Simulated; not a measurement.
A calculation on HfSiO4 (I4₁/amd, No. 141, 12 atoms in the cell; start COD 9000852) returned lattice constant a 6.523 Å, lattice parameter c 5.922 Å, cohesive energy 8.23 eV/atom.

### Question
Which level of theory produced these numbers?
A. LDA
B. r²SCAN
C. PBE-D3(BJ)
D. r²SCAN+rVV10

### Answer
A, LDA

The others give: PBE-D3(BJ) 6.607 Å, 5.996 Å, 7.25 eV/atom; r²SCAN+rVV10 6.565 Å, 5.966 Å, 7.33 eV/atom; r²SCAN 6.582 Å, 5.971 Å, 7.18 eV/atom.

Unless a cell is named, each level is at its own relaxed cell (LDA 10.50, PBE-D3(BJ) 10.91, r²SCAN 10.78, r²SCAN+rVV10 10.71 Å³/atom).

Caveats: the relaxation could not lower the start's symmetry, so the cell can be a saddle point above a distorted one (PBE-D3(BJ), r²SCAN+rVV10, r²SCAN, LDA). The program's density-functional and Hartree–Fock values are scalar-relativistic unless marked +SOC, with PAW data made under PBE.
